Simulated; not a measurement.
ZnO under load (space group P6_3mc), PBEsol, rigid bands. Condition of this run: hydrostatic pressure 15 GPa (the target of the relaxation), with the wurtzite structure kept, though rocksalt is the stable phase at this pressure. Band gap 0.82 eV, N_c = 1.69e18 cm⁻³ and N_v = 1.14e20 cm⁻³ at 300 K, conductivity masses along y (a = (3.14, 0.00, 0.00) Å; b = (-1.57, 2.72, 0.00) Å; c = (0.00, 0.00, 5.07) Å) of 0.174 mₑ (electrons) and 1.51 mₑ (holes). Take k_BT = 0.02585 eV.

Find the intrinsic carrier density and the intrinsic Fermi level.

n_i = √(N_c N_v) exp(−E_g/2k_BT) = 1.39e19 × exp(−15.86) = 1.8e12 cm⁻³. The level lies (k_BT/2) ln(N_v/N_c) = 54 meV from mid-gap (positive towards the conduction band). Each 0.1 eV added to the gap lowers n_i by a factor of 6.9.

What thermal injection velocity √(2k_BT/πm) limits a ballistic channel along the direction named?

1.29e7 cm/s for electrons and 4.38e6 cm/s for holes, a ratio of √(m_h/m_e) = 2.95, for dilute carriers.

What built-in voltage has an abrupt junction with N_A = 1e16 and N_D = 1e17 cm⁻³, all dopants ionised?

V_bi = E_g/e − (k_BT/e) ln(N_c N_v/(N_A N_D)) = 0.82 − 0.02585 × 12.17 = 0.51 V, for the computed gap.

Rigid bands with the computed gap; masses take one relaxation time for all states. PBEsol puts the gap of ZnO far too low, so the real n_i is many orders of magnitude smaller and the real built-in voltage much larger than these figures. Spin-orbit coupling is left out; where it splits the top of the valence band, N_v and the p-type Seebeck coefficient come out somewhat high without it.
